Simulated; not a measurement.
Mg3Sb2: pressure series

The parent structure is Mg3Sb2 (space group P-3m1, No. 164; a = 4.5959 Å, c = 7.2716 Å).

Cell and atoms are relaxed at each pressure.

Calculations: PBE (plane waves to 420 eV, PAW, spin-orbit coupling left out).

Computed cases, in order: pressure −2 GPa; pressure −1 GPa; 0 GPa (base); pressure 1.8 GPa; pressure 4.2 GPa; pressure 9 GPa; pressure 18 GPa; pressure 30 GPa; pressure 45 GPa; pressure 60 GPa.

Q: Between which two neighbouring cases does the band gap open or close?

A: Between pressure 4.2 GPa (0.15 eV) and pressure 9 GPa (zero). The whole series: pressure −2 GPa: 0.12 eV; pressure −1 GPa: 0.14 eV; 0 GPa (base): 0.15 eV; pressure 1.8 GPa: 0.17 eV; pressure 4.2 GPa: 0.15 eV; pressure 9 GPa: zero; pressure 18 GPa: zero; pressure 30 GPa: zero; pressure 45 GPa: zero; pressure 60 GPa: zero.

Spin-orbit coupling, missing from the scalar runs, can matter with Sb. Load acts through the strain it causes; cell and atoms are relaxed under it. Stability against distortions was not tested. No other phases were tried under pressure. The final runs are not spin-polarised. The zero or small gap of Mg3Sb2 can change with the level of theory.

The program is a quantum-chemistry and plane-wave code.
